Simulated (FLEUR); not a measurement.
The end of a FLEUR log for Eu (Im-3m, 1 atom in the cell) (DFT, PBE, all-electron FLAPW (FLEUR), scalar-relativistic valence):

```
 Iteration:     1   Distance:      24.32064601 me/bohr^3
 Iteration:     2   Distance:       3.31795949 me/bohr^3
 Iteration:     3   Distance:       2.70254156 me/bohr^3
 Instability in determination of fermi-level,
 doubled temperature broading to continue
 Instability in determination of fermi-level,
 doubled temperature broading to continue
 Instability in determination of fermi-level,
 doubled temperature broading to continue
 Instability in determination of fermi-level,
 doubled temperature broading to continue
 Instability in determination of fermi-level,
 doubled temperature broading to continue
   [... lines left out ...]
 Instability in determination of fermi-level,
 doubled temperature broading to continue
 Instability in determination of fermi-level,
 doubled temperature broading to continue
 Instability in determination of fermi-level,
 doubled temperature broading to continue
 Instability in determination of fermi-level,
 doubled temperature broading to continue
 Instability in determination of fermi-level,
 doubled temperature broading to continue
 Instability in determination of fermi-level,
 doubled temperature broading to continue
 Instability in determination of fermi-level,
 doubled temperature broading to continue
**************FLEUR-Error*****************
Error message: Determination of fermi-level did not converge
Error occurred in subroutine: ef_newton
Hint: change temp. broad., set gauss = T, or use finer k mesh
Error from PE:0/1
 Last known location:
```

Main settings of its input:

- Kmax: 3.8 1/bohr
- GmaxXC: 13.3 1/bohr
- xcFunctional: pbe
- jspins: 2
- l_soc: F
- mode: hist
- fermiSmearingEnergy: 0.00073499 Htr
- mesh (inpgen div1-3): 4 4 4
- inpgen gamma flag: true
- Gmax: 13.3 1/bohr
- numbands: 0
- maxIterBroyd: 40

Problem. What can be behind this stop?

Solution. The search for the Fermi level failed, so the run stopped before the density could converge. The coarse 4 4 4 mesh may play a part, but the log doesn't settle the cause. The code doubled the broadening many times and still found no Fermi level, so the narrow starting smearing alone doesn't explain the stop. As the log hints, one can try another broadening, Gaussian smearing (gauss = T) or a finer k mesh. A higher limit on iterations doesn't address this error.

The starting cell has typed, rounded lattice constants, without a prior relaxation at this level. Its lattice was rescaled by up to half a per cent. Spin-orbit coupling is off. Values depend on the basis (sphere radii, cutoffs, local orbitals), which need not be converged.
